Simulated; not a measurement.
## N interstitial (metastable zinc-blende AlN host)

Computed with PBE, PAW (plane waves to 420 eV). A 2×2×2 supercell of 64 sites was used; the energies come from a 2×2×2 shifted sampling of its zone. Site at the start: void with 4Al nearest. Charged cells carry a point-charge image correction with potential alignment at far atoms. Dielectric constants: PBE linear response of the host. Host gap at this level: 3.31 eV. These values are not converged in cell size to better than tenths of an eV. PBE underestimates the host's gap, which shifts levels and can delocalise carriers. Spin–orbit coupling is left out. Each state is the lowest found from its start.

Formation energies E_f are given with the Fermi level at the valence-band maximum. Chemical conditions: Al-rich (Δμ(N) = -2.69 eV; only phases computed here count, gases as isolated molecules at 0 K); N-rich (Δμ(N) = 0.00 eV; only phases computed here count, gases as isolated molecules at 0 K). Reference phases: N: N2 molecule in a box.

The name describes the start; the neighbours show where the added atom ended.

| charge | moment (μB) | largest move off a lattice site (Å) | neighbours of the added atom at the end (Å) | image correction with alignment (eV) | E_f, Al-rich (eV) | E_f, N-rich (eV) | above the lowest spin state (eV) |
|---|---|---|---|---|---|---|---|
| +2 | 1.0 | 0.60 | N 1.22, Al 1.97, Al 1.97 | 1.22 | 5.83 | 3.14 | 0.00 |
| +1 | 2.0 | 0.64 | N 1.28, Al 1.89, Al 1.89, Al 2.64, Al 2.64 | 0.38 | 6.02 | 3.33 | 0.00 |
| +1 | not spin-polarised | 0.49 | N 1.29, Al 1.80, Al 1.97, N 2.56, N 2.56 | 0.38 | 6.55 | 3.85 | 0.52 |
| 0 | 3.0 | 0.13 | Al 1.92, Al 1.92, Al 1.92, Al 1.92 | 0.00 | 9.89 | 7.20 | 0.00 |
| −1 | not spin-polarised | 0.77 | N 1.50, Al 1.76, Al 1.92, Al 1.92, N 2.53, N 2.75, N 2.75 | 0.08 | 9.76 | 7.06 | 0.00 |
| −2* | 1.0 | 0.77 | N 1.50, Al 1.77, Al 1.93, Al 1.93, N 2.53, N 2.76, N 2.76 | – | – | – | 0.00 |

* At this level the carrier isn't localised at the defect: at charge −2 electrons occupy the conduction band. Such a state is shallow or no state of the defect, and this cell gives it no level.

Starting moments that weren't kept: charge 0 began with 1 μB and ended with 3.0.

Not the lowest form: the same atoms on another site or from another start ended lower, by 2.30 eV at charge 0. At charge 0 the added atom stayed in the void with 4Al nearest, in a high-spin state, while at the other charges it bonded to a lattice N. Levels between charge 0 and +1 or −1 would mix these two configurations, so none is given.

Transition level above the valence-band maximum: ε(+2/+1) = 0.19 eV.

Flagged in the runs: a doubtful potential alignment, a strain field that reaches the edge of the cell.
